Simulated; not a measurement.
(GaSb)1/(HgSe)9 zinc blende (110) superlattice on GaSb (the substrate's cell is 0.3 % off cubic on its mesh, so the two in-plane strains differ)

A (110) superlattice of 1 layers of GaSb and 9 of HgSe (both in the zinc blende type), in-plane lattice that of GaSb; the cell holds Ga1Sb1Hg9Se9; the substrate's cell, relaxed on its own mesh, departs from cubic by 0.3 %.

Method: PBE (plane waves to 420 eV, PAW). No spin–orbit coupling; with elements this heavy it can move edges by tenths of an eV. Its k-point mesh 7×5×2, Fermi–Dirac width 0.01 eV.

| Property | Result |
|---|---|
| period | 22.25 Å |
| in-plane lattice vector | 4.400 Å |
| strain of bulk HgSe held on this lattice, in plane and along the normal | -0.61 and -0.95 %, then +0.80 % |
| PBE gap of the superlattice over the mesh and listed points off it | under 0.05 eV |

```xyz
20
Lattice="4.3996 0.0000 0.0000 0.0000 6.2011 0.0000 0.0000 0.0000 22.2453" Properties=species:S:1:pos:R:3 pbc="T T T"
Ga     0.0000    -0.2534     0.0000
Sb     2.1998     1.2391     0.0000
Hg     2.1998     2.9790     2.1161
Se     0.0000     4.6591     2.1413
Hg     0.0000     0.0844     4.3909
Se     2.1998     1.6263     4.4829
Hg     2.1998     3.1480     6.7240
Se     0.0000     4.7125     6.6205
Hg     0.0000     0.0226     8.8626
Se     2.1998     1.5950     8.9128
Hg     2.1998     3.1520    11.1227
Se     0.0000     4.7169    11.1227
Hg     0.0000     0.0226    13.3827
Se     2.1998     1.5950    13.3325
Hg     2.1998     3.1480    15.5213
Se     0.0000     4.7125    15.6248
Hg     0.0000     0.0844    17.8544
Se     2.1998     1.6263    17.7625
Hg     2.1998     2.9790    20.1292
Se     0.0000     4.6591    20.1040
```
